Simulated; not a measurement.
AlN (P6_3mc), r2SCAN with spin-orbit coupling, rigid bands run with an electronic-structure code: Condition of this run: biaxial stress in the c plane of 4.5 GPa (compression positive) (the target of the relaxation). band gap 5.03 eV, N_c = 4.51e18 cm⁻³ and N_v = 8.30e19 cm⁻³ at 300 K, conductivity masses along z (a = (3.08, 0.00, 0.00) Å; b = (-1.54, 2.67, 0.00) Å; c = (0.00, 0.00, 5.01) Å) of 0.302 mₑ (electrons) and 0.586 mₑ (holes). Take k_BT = 0.02585 eV.

Problem. What thermal injection velocity √(2k_BT/πm) limits a ballistic channel along the direction named?

Solution. 9.79e6 cm/s for electrons and 7.03e6 cm/s for holes, a ratio of √(m_h/m_e) = 1.39, for dilute carriers.

Problem. Find the intrinsic carrier density and the intrinsic Fermi level.

Solution. n_i = √(N_c N_v) exp(−E_g/2k_BT) = 1.93e19 × exp(−97.28) = 1.1e-23 cm⁻³. The level lies (k_BT/2) ln(N_v/N_c) = 38 meV from mid-gap (positive towards the conduction band). Each 0.1 eV added to the gap lowers n_i by a factor of 6.9.

Problem. A film of it is 8 nm thick, with its normal along the direction named. Estimate the confinement energies in an infinite well.

Solution. ħ²π²/(2m t²) = 0.376 eV·nm²/(m/mₑ × t²) gives 19.5 meV for electrons and 10.0 meV for holes, so the gap would widen to about 5.06 eV. Finite barriers and nonparabolic bands lower this. The hole mass, however, is a thermal average over several bands: the lowest hole level belongs to the topmost valence band, which is lighter along z than this average (the heavier bands begin about 0.1 eV below it), so the hole figure is an underestimate.

Rigid, parabolic bands with the computed gap; masses take one relaxation time for all states. Geometry: cell and atoms relaxed with PBEsol.
